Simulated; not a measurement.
# A computed series for CdIn2Te4: response to strain

Consider CdIn2Te4 (space group I-4, No. 82; a = 6.234 Å, c = 12.420 Å). Axes: x, y, z lie along a, b, c of the conventional cell.

Strains are applied to the cell and any free atomic positions relax; under biaxial strain the out-of-plane vector relaxes too.

Method: PBEsol, no spin-orbit coupling.

| case | out-of-plane strain | electron mass | band gap | shortest interatomic distance |
|---|---|---|---|---|
| base | – | 0.12 mₑ along c, 0.073 mₑ across (at Γ) | 0.80 eV | 2.803 Å |
| biaxial strain −3.00 %, plane normal [001], relaxed out of plane | +3.11 % | 0.13 mₑ out of plane, 0.063 mₑ in plane (at Γ) | 0.67 eV | 2.792 Å |
| biaxial strain −2.25 %, plane normal [001], relaxed out of plane | +2.36 % | 0.12 mₑ out of plane, 0.066 mₑ in plane (at Γ) | 0.71 eV | 2.795 Å |
| biaxial strain −1.50 %, plane normal [001], relaxed out of plane | +1.58 % | 0.12 mₑ out of plane, 0.069 mₑ in plane (at Γ) | 0.74 eV | 2.798 Å |
| biaxial strain −0.75 %, plane normal [001], relaxed out of plane | +0.82 % | 0.12 mₑ out of plane, 0.071 mₑ in plane (at Γ) | 0.78 eV | 2.800 Å |

Spin-orbit coupling, missing from the scalar runs, can matter with Te. Effective masses come from finite differences of ±0.01 Å⁻¹. Stability against distortions was not tested.
